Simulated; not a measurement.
# AlN (rock salt type) under epitaxial strain on (001)

In-plane vectors held, the normal and the atoms relaxed at PBE; strains carry about 0.1 % of mesh error. Materials are held in the type named, stable or not.

Levels used, each named beside its values: PBE (plane waves to 420 eV, PAW); r2SCAN (plane waves to 500 eV, PAW); HSE06 (plane waves to 420 eV, PAW). Geometries and values that name no level are of the first. Spin–orbit coupling is left out; PBE gaps are too small against experiment. HSE06 ran on meshes of its own (7×7×5); its edges and gaps are taken over the mesh and over extra points off it, mostly where PBE has its edges.

| in-plane lattice of | strain a1 (%) | strain a2 (%) | strain along the normal (%) | PBE gap (eV) | HSE06 gap (eV) | HSE06+SOC gap (eV) |
|---|---|---|---|---|---|---|
| AlN -3 % | -3.00 | -3.00 | +2.62 | 4.40 | 5.74 | – |
| AlN -2 % | -2.00 | -2.00 | +1.69 | 4.40 | 5.75 | – |
| AlN +2 % | +2.00 | +2.00 | -1.49 | 3.94 | 5.26 | – |
| TiN -1 % | +3.28 | +3.28 | -2.35 | 3.67 | – | – |
| TiN | +4.33 | +4.33 | -3.01 | 3.47 | – | – |
| MgO | +4.50 | +4.50 | -3.11 | 3.43 | 4.70 | – |
| TiN +1 % | +5.37 | +5.37 | -3.63 | 3.29 | – | – |
| TiN +3 % | +7.46 | +7.46 | -4.77 | 2.98 | – | – |
